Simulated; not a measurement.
Start of a relaxation of Sc-slab on hBN (a run towards one local minimum of the spacing) (the planes next to the gap being B/N below and Sc above; layers strained to one cell):

```
CELL_PARAMETERS angstrom
      6.63771     0.00000     0.00000
     -3.31886     5.74843     0.00000
      0.00000     0.00000    28.75000
ATOMIC_POSITIONS crystal
  B  0.38095 0.90476 0.31304
  B  0.23809 0.19048 0.31304
  B  0.52381 0.61905 0.31304
  B  0.80952 0.04762 0.31304
  B  0.66667 0.33333 0.31304
  B  0.95238 0.76190 0.31304
  B  0.09524 0.47619 0.31304
  N  0.33333 0.66667 0.31304
  N  0.19048 0.95238 0.31304
  N  0.47619 0.38095 0.31304
  N  0.76190 0.80952 0.31304
  N  0.61905 0.09524 0.31304
  N  0.90476 0.52381 0.31304
  N  0.04762 0.23809 0.31304
  Sc 0.50000 0.50000 0.42087
  Sc 0.50000 0.00000 0.42087
  Sc 0.00000 0.50000 0.42087
  Sc 0.00000 0.00000 0.42087
  Sc 0.66667 0.33333 0.50957
  Sc 0.66667 0.83333 0.50957
  Sc 0.16667 0.33333 0.50957
  Sc 0.16667 0.83333 0.50957
  Sc 0.50000 0.50000 0.59826
  Sc 0.50000 0.00000 0.59826
  Sc 0.00000 0.50000 0.59826
  Sc 0.00000 0.00000 0.59826
  Sc 0.66667 0.33333 0.68696
  Sc 0.66667 0.83333 0.68696
  Sc 0.16667 0.33333 0.68696
  Sc 0.16667 0.83333 0.68696
```

Calculation: PBE+D3(BJ) (plane waves to 420 eV, PAW). Spin–orbit coupling is left out. Its k-point mesh 6×6×1, Fermi–Dirac width 0.05 eV. A dipole correction is on.

Held fixed: the whole cell; x and y of atoms 23, 24, 25, 26, 27, 28, 29, 30 are held; free forces relaxed under 0.02 eV/Å.

### Question
What does it relax into, and how much energy is released?

### Answer
The energy falls by 1.365 eV, and the end has space group P3, which the start had and the run cannot lower; the largest move of an atom within the cell is 0.783 Å (B5).

```
CELL_PARAMETERS angstrom
      6.63771     0.00000     0.00000
     -3.31886     5.74843     0.00000
      0.00000     0.00000    28.75000
ATOMIC_POSITIONS crystal
  B  0.37904 0.90432 0.32318
  B  0.24256 0.19498 0.33351
  B  0.52528 0.62096 0.32318
  B  0.80502 0.04757 0.33351
  B  0.66667 0.33333 0.34027
  B  0.95243 0.75744 0.33351
  B  0.09568 0.47472 0.32318
  N  0.33333 0.66667 0.32035
  N  0.19112 0.95344 0.33136
  N  0.47907 0.38802 0.32822
  N  0.76231 0.80888 0.33136
  N  0.61198 0.09105 0.32822
  N  0.90895 0.52093 0.32822
  N  0.04656 0.23769 0.33136
  Sc 0.52398 0.49961 0.40740
  Sc 0.50039 0.02437 0.40740
  Sc 0.97563 0.47602 0.40740
  Sc 0.00000 0.00000 0.40867
  Sc 0.66667 0.33333 0.49884
  Sc 0.66718 0.83706 0.49563
  Sc 0.16989 0.33282 0.49563
  Sc 0.16294 0.83011 0.49563
  Sc 0.50000 0.50000 0.58488
  Sc 0.50000 0.00000 0.58488
  Sc 0.00000 0.50000 0.58488
  Sc 0.00000 0.00000 0.58326
  Sc 0.66667 0.33333 0.67089
  Sc 0.66667 0.83333 0.67014
  Sc 0.16667 0.33333 0.67014
  Sc 0.16667 0.83333 0.67014
```
